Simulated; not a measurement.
Reference: CdS (P6_3mc), PBE with spin-orbit coupling, rigid bands (plane waves, PAW); axes and stresses refer to this cell.

```
CELL_PARAMETERS angstrom
      4.12381     0.00000     0.00000
     -2.06191     3.57133     0.00000
      0.00000     0.00000     6.71000
ATOMIC_POSITIONS crystal
  Cd 0.33333 0.66667 0.99925
  Cd 0.66667 0.33333 0.49925
  S  0.33333 0.66667 0.37575
  S  0.66667 0.33333 0.87575
```

The electron conductivity mass is 0.146 mₑ and the Seebeck coefficient, p-type 1e19 cm⁻³ is 382 μV/K. The band gap is 1.22 eV.

Question: Change: biaxial stress in the c plane of 0.8 GPa (compression positive). What happens to electron conductivity mass, Seebeck coefficient, p-type 1e19 cm⁻³, band gap?

Answer: electron conductivity mass moves little, to 0.146 mₑ; Seebeck coefficient, p-type 1e19 cm⁻³ drops to 369 μV/K; band gap moves little, to 1.21 eV.

Question: Change: uniaxial stress along c of 0.8 GPa (compression positive). What happens to electron conductivity mass, Seebeck coefficient, p-type 1e19 cm⁻³, band gap?

Answer: electron conductivity mass moves little, to 0.147 mₑ; Seebeck coefficient, p-type 1e19 cm⁻³ moves little, to 390 μV/K; band gap moves little, to 1.25 eV.

Masses are for dilute carriers at 300 K, harmonic means over directions unless an axis is named. Seebeck coefficients are for the stated density at 300 K, with one relaxation time for all states and whether or not that doping can be reached. Stresses and pressures are the targets of the relaxation.  The structure type is held under load, also where the real crystal would transform.
